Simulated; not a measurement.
Cl on the 1x1 (100) surface of rock-salt TiC (cut with top plane C + Ti), one in a 3x3 cell, energies for each (84.5 Å²). Energies are against ½ Cl2(g), without zero-point or thermal terms; each row is named by its start.

The numbers are results of PBE (plane waves to 420 eV, PAW), not measurements.

Task: Which site binds most strongly?
A) top C
B) top Ti
C) hollow C-C-Ti-Ti

Result: B, top Ti. Adsorption energies: top Ti -1.04 eV; hollow C-C-Ti-Ti -0.84 eV; top C -0.66 eV.
